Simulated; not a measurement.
Starting structure for the (115) surface of silicon, 2 pairs of surface atoms bonded, one Cl, on a paired Si at depth 0.0 Å (bottom of the slab: built like the top, H on every dangling bond, free).

```
CELL_PARAMETERS angstrom
      7.73575     0.00000     0.00000
      1.93394    10.04903     0.00000
      0.00000     0.00000    32.00000
ATOMIC_POSITIONS crystal
  Si 0.10077 0.00000 0.29712
  Si 0.39923 0.00000 0.29712
  Si 0.44444 0.22222 0.32179
  Si 0.94444 0.22222 0.32179
  Si 0.19336 0.62963 0.33002
  Si 0.49182 0.62963 0.33002
  Si 0.53704 0.85185 0.35469
  Si 0.03704 0.85185 0.35469
  Si 0.18519 0.25926 0.36291
  Si 0.68519 0.25926 0.36291
  Si 0.62963 0.48148 0.38759
  Si 0.12963 0.48148 0.38759
  Si 0.27778 0.88889 0.39581
  Si 0.77778 0.88889 0.39581
  Si 0.72222 0.11111 0.42048
  Si 0.22222 0.11111 0.42048
  Si 0.37037 0.51852 0.42871
  Si 0.87037 0.51852 0.42871
  Si 0.81481 0.74074 0.45338
  Si 0.31481 0.74074 0.45338
  Si 0.46296 0.14815 0.46160
  Si 0.96296 0.14815 0.46160
  Si 0.90741 0.37037 0.48628
  Si 0.40741 0.37037 0.48628
  Si 0.55556 0.77778 0.49450
  Si 0.05556 0.77778 0.49450
  Si 0.00000 0.00000 0.51917
  Si 0.50000 0.00000 0.51917
  Si 0.64815 0.40741 0.52740
  Si 0.14815 0.40741 0.52740
  Si 0.09259 0.62963 0.55207
  Si 0.59259 0.62963 0.55207
  Si 0.74074 0.03704 0.56030
  Si 0.24074 0.03704 0.56030
  Si 0.18519 0.25926 0.58497
  Si 0.68519 0.25926 0.58497
  Si 0.83333 0.66667 0.59319
  Si 0.33333 0.66667 0.59319
  Si 0.27778 0.88889 0.61786
  Si 0.77778 0.88889 0.61786
  Si 0.92593 0.29630 0.62609
  Si 0.42593 0.29630 0.62609
  Si 0.26960 0.51852 0.66014
  Si 0.97114 0.51852 0.64139
  Si 0.01852 0.92593 0.65899
  Si 0.51852 0.92593 0.65899
  Si 0.36219 0.14815 0.68366
  Si 0.06373 0.14815 0.68366
  H  0.05354 0.97582 0.25335
  H  0.45856 0.97582 0.25335
  H  0.42130 0.31479 0.28582
  H  0.92130 0.31479 0.28582
  H  0.14613 0.60545 0.28625
  H  0.55115 0.60545 0.28625
  Cl 0.43017 0.18295 0.74665
```

Calculation: PBE (plane waves to 420 eV, PAW).

Model: 55-atom slab, 15.8 Å thick at the start with caps and adatoms, 4x3x1 mesh, Fermi-Dirac 0.025 eV, dipole correction, 8 atoms held, the rest relaxed; no symmetry held; spin-polarised, no spin-orbit, no U. Held atoms (counted from 1): 21, 22, 23, 24, 25, 26, 27, 28.

Which atoms move most when this structure relaxes, how far, and what energy is gained?

the energy falls by 2.54 eV. In PBE it lies 0.18 eV a 1x1 cell over the lowest computed structure of the same composition (2 pairs of surface atoms bonded, one Cl, on a paired Si at depth 1.1 Å). Moves over a fifth of the largest (Å, atoms counted from 1):

```csv
atom,Δx,Δy,Δz
Si45,0.18,0.49,-0.39
Cl55,0.30,0.15,-0.31
Si44,0.26,-0.17,-0.26
Si43,0.19,0.01,-0.25
H49,-0.19,-0.10,0.20
H53,-0.19,-0.11,0.21
H50,0.15,-0.12,0.17
H54,0.14,-0.08,0.15
Si39,0.09,-0.14,-0.06
Si48,-0.09,0.05,0.15
Si5,-0.06,0.04,0.15
Si1,-0.06,0.04,0.15
Si41,0.09,-0.10,0.09
Si36,-0.01,0.04,0.14
Si2,0.05,0.01,0.13
Si6,0.05,0.03,0.13
Si47,0.02,-0.02,-0.13
Si38,-0.04,-0.13,0.00
Si40,0.04,0.11,0.07
Si42,-0.12,0.05,0.03
```

Path of the relaxation:

| step | E − E_final (eV) | largest force component (eV/Å) |
|---|---|---|
| 1 | 2.543 | 1.474 |
| 2 | 0.602 | 0.731 |
| 4 | 0.160 | 0.163 |
| 5 | 0.133 | 0.237 |
| 7 | 0.047 | 0.284 |
| 8 | 0.013 | 0.184 |
| 11 | 0.000 | 0.027 |
| 12 | 0.000 | 0.008 |
